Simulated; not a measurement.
System: AlB2-type HfB₂. Method: PBE (PAW).

Run with plane-wave cutoff 520 eV, 24×24×18 k mesh (along the axes of the cell as run), Fermi–Dirac smearing of 0.088 eV, scalar-relativistic PAW data made under PBE.

Computed at the level's own relaxed cell.

```
HfB2
1.0
    3.14558     0.00000     0.00000
   -1.57279     2.72415     0.00000
    0.00000     0.00000     3.48617
Hf B
1 2
Cartesian
  0.00000   0.00000   0.00000
  1.57279   0.90805   1.74308
  0.00000   1.81610   1.74308
```

Give the elastic tensor (Voigt notation, GPa, ions relaxed, in the Cartesian axes of the cell as printed).


```
  595.0    65.2   120.7     0.0     0.0     0.0
   65.2   595.0   120.7     0.0     0.0     0.0
  120.7   120.7   444.9     0.0     0.0     0.0
    0.0     0.0     0.0   258.6     0.0     0.0
    0.0     0.0     0.0     0.0   258.6     0.0
    0.0     0.0     0.0     0.0     0.0   264.9
```

Spin–orbit coupling is not included.

The computed numbers hold no vibrational or temperature effects.
